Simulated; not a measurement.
The reference is ZnSnAs2 in the chalcopyrite structure (space group I-42d, No. 122; a = 5.839 Å, c = 11.737 Å). Axes: x, y, z lie along a, b, c of the conventional cell.

Structures relaxed with PBEsol (plane waves to 420 eV, PAW, no SOC).

Base:

Simulated powder pattern, Cu Kα1, λ = 1.54056 Å (kinematic, ideal powder, no thermal factors, no anomalous dispersion; the 8 strongest lines at most, above 2 %, up to 2θ = 90°):

```tsv
2θ (°)	I/Imax (%)	hkl
26.37	100	(112)
43.70	49	(204)
43.81	24	(220)
51.66	15	(116)
51.86	29	(312)
70.01	11	(316)
80.19	7.8	(228)
80.43	14	(424)
```

After one change:

Simulated powder pattern, Cu Kα1, λ = 1.54056 Å (kinematic, ideal powder, no thermal factors, no anomalous dispersion; the 8 strongest lines at most, above 2 %, up to 2θ = 90°):

```
2θ (°)  I/Imax (%)
------  ----------
26.30          100
43.53           25
43.64           24
43.70           24
51.52           15
51.62           15
51.83           14
80.07          7.8
```

Task: Which change produced these results?
A) uniaxial strain ε_xx = +0.75 %
B) uniaxial strain ε_xx = +3.00 %
C) uniaxial strain ε_xx = +2.25 %

Result: A, uniaxial strain ε_xx = +0.75 %. Its volume per atom is 25.20 Å³ against 25.02 Å³, and its space group is I2_12_12_1 (No. 24).

No phonon test of stability was made. All final runs are without spin polarisation.

The program is an electronic-structure code.
